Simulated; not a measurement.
**LiCrO2 (space group R-3m, No. 166; ferromagnetic)**

```
CELL_PARAMETERS angstrom
      1.46328     0.84482     4.75354
     -1.46328     0.84482     4.75354
      0.00000    -1.68965     4.75354
ATOMIC_POSITIONS crystal
  Li 0.00000 0.00000 0.00000
  Cr 0.50000 0.50000 0.50000
  O  0.24162 0.24162 0.24162
  O  0.75838 0.75838 0.75838
```

Level of theory: PBEsol+U (U_eff on d states: Cr 3.70 eV) (plane waves to 420 eV, PAW, no spin-orbit coupling). Settings: 13×13×13 k-points, 0.05 eV Fermi–Dirac smearing.

```yaml
volume_per_atom: 8.81 Å³
density: 4.28 g/cm³
band_gap: 2.95 eV, indirect, k = (0.385, 0.385, -0.462) in the run's primitive reciprocal basis → k = (0.308, 0.308, -0.462) in the run's primitive reciprocal basis
magnetic_state: ferromagnetic
total_energy: -1168.744 eV/atom (σ→0; compares only within this code and set-up)
```

The magnetic state is the one reached from the starting moments; the real material's order can differ, and small cells can't hold many antiferromagnetic ones. Stability against distortions was not tested. The U values are a database's picks, fitted on other projectors than the ortho-atomic ones used here.

The program is a first-principles code.
